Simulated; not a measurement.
The starting structures come from a database of crystals and need not be the phases stable at ambient conditions.

 Where the default PAW files enter, the runs use the earlier of the program's two default sets.

The decay constant κ of evanescent states in the gap governs leakage through a thin film.

Here is the system:

```
V2O5
1.0
    2.87498     0.00000     0.00000
    0.00000     5.63565     0.00000
    0.00000     0.00000    10.99119
V O
4 10
Direct
  0.50000   0.34195   0.15942
  0.50000   0.34195   0.84058
  0.00000   0.65805   0.34058
  0.00000   0.65805   0.65942
  0.50000   0.84833   0.65865
  0.50000   0.84833   0.34135
  0.00000   0.15167   0.84135
  0.00000   0.15167   0.15865
  0.50000   0.40020   0.67487
  0.50000   0.40020   0.32513
  0.00000   0.59980   0.82513
  0.00000   0.59980   0.17487
  0.50000   0.40689   0.00000
  0.00000   0.59311   0.50000
```

Space group of this cell: Pmmn. The cell was relaxed by PBE-D3(BJ); by r2SCAN its mean pressure is -2.8 GPa.

Transport runs along the normal of the first two printed cell vectors.

The gap is the functional's own. No spin-orbit coupling. Mid-gap values are interpolated on the energy grid.

Q: State the band gap and the smallest decay constant κ at mid-gap according to r2SCAN run with an electronic-structure code.

A: Gap 1.65 eV on a 10×6×4 mesh; κ = 0.264 1/Å, at (0.000, 0.500) of the in-plane reciprocal vectors. At the zone centre, at the nearest computed energy, the slowest state has κ = 0.33 1/Å.
